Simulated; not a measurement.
The reference is YN in the rock salt structure (space group Fm-3m, No. 225; a = 4.856 Å).

All numbers come from DFT with PBEsol, PAW potentials and a 420 eV plane-wave cutoff, no spin-orbit coupling.

For the base:

- Band gap: 0.08 eV
- Lattice parameter a: 4.856 Å

It is then changed as follows: cell and atoms relaxed at a pressure of 5 GPa.

Q: What does the calculation give for the band gap and lattice parameter a after the change?

A: The band gap shrinks to 0.02 eV (base: 0.08 eV) but does not close; the lattice parameter a shrinks by 0.044 Å to 4.812 Å.

Load acts through the strain it causes; cell and atoms are relaxed under it. Whether these cells are dynamically stable was not tested. Competing high-pressure phases were not computed. The base started in Pnma and relaxed to Fm-3m at this level. All final runs are without spin polarisation. The gap under pressure is smaller than the smearing width of 0.05 eV. The small gap of YN can change with the level of theory.
